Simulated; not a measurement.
Consider BeS in the zinc blende structure (space group F-43m, No. 216; a = 4.838 Å). Axes: x, y, z lie along the cube axes.

Structures relaxed with DFT with PBEsol, PAW potentials and a 420 eV plane-wave cutoff, spin-orbit coupling left out.

Base:

Simulated powder pattern, Cu Kα1, λ = 1.54056 Å (kinematic, ideal powder, no thermal factors, no anomalous dispersion; the 8 strongest lines at most, above 2 %, up to 2θ = 90°):

| 2θ (°) | I/Imax (%) | hkl |
|---|---|---|
| 32.02 | 100 | (111) |
| 37.14 | 30 | (200) |
| 53.53 | 40 | (220) |
| 63.75 | 34 | (311) |
| 66.94 | 6.1 | (222) |
| 79.11 | 6.4 | (400) |
| 87.89 | 15 | (331) |

After one change:

Simulated powder pattern, Cu Kα1, λ = 1.54056 Å (kinematic, ideal powder, no thermal factors, no anomalous dispersion; the 8 strongest lines at most, above 2 %, up to 2θ = 90°):

```json
[
 {"2θ (°)": "31.79", "I/Imax (%)": "35"},
 {"2θ (°)": "32.49", "I/Imax (%)": "100"},
 {"2θ (°)": "37.49", "I/Imax (%)": "41"},
 {"2θ (°)": "53.60", "I/Imax (%)": "27"},
 {"2θ (°)": "54.51", "I/Imax (%)": "26"},
 {"2θ (°)": "63.68", "I/Imax (%)": "12"},
 {"2θ (°)": "64.50", "I/Imax (%)": "22"},
 {"2θ (°)": "64.91", "I/Imax (%)": "11"}
]
```

**Question.** Which change produced these results?
A) biaxial strain −1.67 %, plane normal [111], relaxed out of plane
B) biaxial strain −2.50 %, plane normal [111], relaxed out of plane
C) biaxial strain −0.83 %, plane normal [111], relaxed out of plane
D) biaxial strain −1.25 %, plane normal [111], relaxed out of plane

**Answer.** A, biaxial strain −1.67 %, plane normal [111], relaxed out of plane. Its volume per atom is 13.78 Å³ against 14.16 Å³, and its space group is R3m (No. 160).

Whether these cells are dynamically stable was not tested.
